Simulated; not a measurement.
Data:

```
CELL_PARAMETERS angstrom
      4.84920     0.00000     0.00000
     -2.42460     4.19953     0.00000
      0.00000     0.00000     7.47977
ATOMIC_POSITIONS crystal
  La 0.33333 0.66667 0.23763
  La 0.66667 0.33333 0.76237
  Se 0.00000 0.00000 0.00000
  Se 0.33333 0.66667 0.64726
  Se 0.66667 0.33333 0.35274
```

No spin polarisation.

Calculations: PBE/PAW, spin-orbit coupling left out, earlier PAW set. Settings: 8×8×5 k-points, 0.05 eV Fermi–Dirac smearing.

**Question.** Predict the gap character.

**Answer.** Indirect, Γ → M.

**Question.** Predict the space group.

**Answer.** P-3m1 (No. 164).

Stability against distortions was not tested. The cell was made from La2O3 by this change: O → Se; the result is a hypothetical phase, not in the database extracts checked.
